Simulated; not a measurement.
Data:

```yaml
crystal:
  lattice:
    - [3.78931, 0.00000, 0.00000]
    - [0.00000, 3.78931, 0.00000]
    - [0.00000, 0.00000, 3.78931]
  atoms:
    - { symbol: W, position: [0.00000, 0.00000, 0.00000] }
    - { symbol: O, position: [0.00000, 0.00000, 0.50000] }
    - { symbol: O, position: [0.50000, 0.00000, 0.00000] }
    - { symbol: O, position: [0.00000, 0.50000, 0.00000] }
```

Computed with PBEsol with spin-orbit coupling, rigid bands (plane waves, PAW). Condition of this run: hydrostatic pressure 2 GPa (the target of the relaxation). How the cell was made: cell and atoms relaxed with PBEsol, then loaded as said. The cell is the ideal cubic perovskite, kept by symmetry; real WO₃ has tilted octahedra and off-centre W atoms.

Task: Predict the hole conductivity mass (n e² τ/σ) at 300 K, by direction if it differs.

Result: 1.97 mₑ.

Task: Predict the electron conductivity mass (n e² τ/σ) at 300 K, by direction if it differs.

Result: 0.26 mₑ.

Task: And the band gap?

Result: 0.41 eV at this level; semilocal functionals usually fall short of measured gaps, and the undistorted cubic cell has a narrower gap than real, distorted WO₃.

Rigid bands, one relaxation time for all states, no polarons.
